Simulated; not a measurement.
Structures of equal composition on the (111) surface of silicon (Si plane on top): (√3x√3)R30° Bi adatom at H3; (√3x√3)R30° Bi adatom at T4. The slabs share one bottom face, and each structure is named by its start. These are constructed structures in small cells; real faces may alloy, dewet or reconstruct in larger ones, and not all known structures of the face are among them. Slabs of about 13 Å with all that they carry, Fermi-Dirac smearing of 0.025 eV. Bottom of the slabs: F caps. Relaxed from the named starts with such symmetry as they have, on meshes of like density; energies extrapolated to zero smearing; no spin-orbit coupling, no U. Spin-polarised runs, if any, are marked in brackets, and their order is one that fits the cell; the others ran without spin. Where a second, spin-polarised start was run, the lower counts.

Method: HSE06, at the PBE geometry (plane waves to 420 eV, PAW).

Q: Rank these by energy per 1x1 cell (lowest first), as HSE06, at the PBE geometry gives it.

A: (√3x√3)R30° Bi adatom at T4 (0.000 eV, gap 1.54 eV on the mesh), (√3x√3)R30° Bi adatom at H3 (0.182 eV, gap 0.89 eV on the mesh)
